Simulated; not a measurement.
## Point defects in MgB2

The reference is a 12-atom supercell of MgB₂ (space group P6/mmm, No. 191) at its relaxed geometry.

```
MgB2
1.0
    6.12645     0.00000     0.00000
   -3.06322     5.30566     0.00000
    3.06322     5.30566     3.49987
Mg B
4 8
Cartesian
  0.00000   0.00000   0.00000
  4.59483   2.65283   0.00000
  3.06322   0.00000   0.00000
  1.53161   2.65283   0.00000
  3.06322   7.07421   1.74994
  4.59483   4.42138   1.74994
  0.00000   7.07421   1.74994
  1.53161   4.42138   1.74994
  4.59483   6.18993   1.74994
  6.12645   3.53711   1.74994
  1.53161   6.18993   1.74994
  3.06322   3.53711   1.74994
```

One neutral defect a cell, atoms relaxed at fixed cell.

Method: plane-wave PAW DFT at the PBEsol level (unnamed code 420 eV), no spin-orbit coupling.

| variant | pressure | largest displacement of a host atom from its site in the perfect cell |
|---|---|---|
| perfect supercell | 0.0 GPa | – |
| B interstitial (started 1.56 Å from the nearest host atom) | 6.4 GPa | 0.81 Å |
| Be on a B site | 7.2 GPa | 0.10 Å |
| B interstitial (started 1.75 Å from the nearest host atom), symmetric start | 13.1 GPa | 0.01 Å |
| H interstitial (started 1.75 Å from the nearest host atom) | 4.5 GPa | 0.13 Å |

The cell is small, so the values are those of an ordered compound at a high defect concentration; dilute-limit values will differ. Defects with a symmetric start kept the site's symmetry and may sit on a saddle; the others started slightly shaken. All final runs are without spin polarisation.
